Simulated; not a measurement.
# CdSe: response to strain

Start from CdSe in the zinc blende structure (space group F-43m, No. 216; a = 6.007 Å). Axes: x, y, z lie along the cube axes.

Strains are applied to the cell and any free atomic positions relax; under biaxial strain the out-of-plane vector relaxes too.

Calculations: Kohn–Sham DFT with the LDA functional, run with PAW and 420 eV plane waves, without spin-orbit coupling.

Candidates:
(a) biaxial strain −2.50 %, plane normal [001], relaxed out of plane
(b) biaxial strain −2.00 %, plane normal [001], relaxed out of plane
(c) biaxial strain −0.50 %, plane normal [001], relaxed out of plane
(d) biaxial strain +2.00 %, plane normal [001], relaxed out of plane

Notes on the quantities. in-plane stress: mean in-plane stress (compression positive).

Question: Roughly how large is the in-plane stress of each, in GPa? List them from the highest to the lowest.

Answer: (a) biaxial strain −2.50 %, plane normal [001], relaxed out of plane (+1.2 GPa), (b) biaxial strain −2.00 %, plane normal [001], relaxed out of plane (+1.0 GPa), (c) biaxial strain −0.50 %, plane normal [001], relaxed out of plane (+0.2 GPa), (d) biaxial strain +2.00 %, plane normal [001], relaxed out of plane (-0.9 GPa)

Stability against distortions was not tested.
